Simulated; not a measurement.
Antifluorite K2S

These are r²SCANh (PAW) values and carry that method's errors.

Numerical settings: plane-wave cutoff 520 eV, 6×6×6 k mesh, Fermi–Dirac smearing 0.01 eV, scalar-relativistic PAW data made under PBE.

Cell (relaxed at this level):

```cif
data_K2S
_chemical_formula_sum 'K2 S1'
_space_group_name_H-M_alt 'P 1'
_space_group_IT_number 1
_cell_length_a 5.23257
_cell_length_b 5.23257
_cell_length_c 5.23257
_cell_angle_alpha 60.000
_cell_angle_beta 60.000
_cell_angle_gamma 60.000
loop_
_space_group_symop_operation_xyz
  'x, y, z'
loop_
_atom_site_label
_atom_site_type_symbol
_atom_site_fract_x
_atom_site_fract_y
_atom_site_fract_z
_atom_site_occupancy
K1 K 0.25000 0.25000 0.25000 1
K2 K 0.75000 0.75000 0.75000 1
S1 S 0.00000 0.00000 0.00000 1
```

```yaml
bulk_modulus: 20.4 GPa
band_gap: 3.32 eV (on the SCF k mesh) (indirect)
smallest_direct_gap_on_the_k_points_sampled: 3.51 eV
pressure derivative B′ of the bulk modulus: 4.4
```

The result took very roughly 16 core-minutes.

The program is an electronic-structure code.
